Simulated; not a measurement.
CdO (rock salt type) under epitaxial strain on (001)

In-plane vectors held, the normal and the atoms relaxed at PBE; strains carry about 0.1 % of mesh error. Materials are held in the type named, stable or not.

Values marked by level come from PBE (plane waves to 420 eV, PAW); PBE with spin-orbit coupling (plane waves to 420 eV, PAW); HSE06 (plane waves to 420 eV, PAW); HSE06 with spin-orbit coupling (plane waves to 420 eV, PAW). Geometries and values that name no level are of the first. Values not marked SOC have no spin–orbit coupling; PBE gaps are too small against experiment. HSE06 ran on meshes of its own (6×6×4, 5×5×4); its edges and gaps are taken over the mesh and over extra points off it, mostly where PBE has its edges.

```
in-plane lattice of  strain a1 (%)  strain a2 (%)  strain along the normal (%)  PBE gap (eV)  HSE06 gap (eV)  HSE06+SOC gap (eV)
-------------------  -------------  -------------  ---------------------------  ------------  --------------  ------------------
ZrN                          -3.59          -3.59                        +4.44          0.00            0.68                   –
HfC                          -2.43          -2.43                        +2.90          0.00            0.71                   –
CdO -2 %                     -2.00          -2.00                        +2.35          0.00            0.73                0.73
CaO -3 %                     -1.71          -1.71                        +1.99          0.00            0.74                0.74
ZrC                          -1.23          -1.23                        +1.40          0.00            0.75                   –
CaO -1 %                     +0.32          +0.32                        -0.34          0.00            0.77                0.77
CdO +1 %                     +1.00          +1.00                            …          0.00            0.72                0.72
CaO                          +1.33          +1.33                        -1.41          0.00            0.70                0.69
CdO +2 %                     +2.00          +2.00                            …          0.00            0.66                0.65
CaO +3 %                     +4.37          +4.37                        -4.17          0.00            0.55                0.55
```

What belongs in the gaps?


- CdO +2 %, strain along the normal (%): -2.06
- CdO +1 %, strain along the normal (%): -1.05
